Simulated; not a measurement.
Take GeO₂ in the rutile structure (space group P4_2/mnm, No. 136; a = 4.488 Å, c = 2.905 Å) as the base. Axes: x, y, z lie along a, b, c of the conventional cell.

One thing is altered: the symmetric strain tensor [-0.0046 0.0014 -0.0125; 0.0014 0.0062 0.0158; -0.0125 0.0158 0.0037]; the atoms relax in the strained cell.

Level of theory: DFT with PBE, PAW potentials and a 420 eV plane-wave cutoff, no SOC.

### Question
Give the band edges at the high-symmetry points of the new zone, measured from its valence-band maximum.

### Answer
```csv
point,valence edge (eV),conduction edge (eV)
Γ,0.00,1.15
X,-0.78,4.30
Y,-0.79,4.26
Z,-1.75,5.60
R₂,-1.00,4.21
T₂,-1.17,5.78
U₂,-1.21,5.73
V₂,-1.38,4.36
```

The gap is 1.15 eV, direct at Γ.

Gaps are Kohn–Sham eigenvalue differences; semilocal functionals usually give less than the measured gap. Whether these cells are dynamically stable was not tested. Labels are those of the standard path for the cell's own space group.
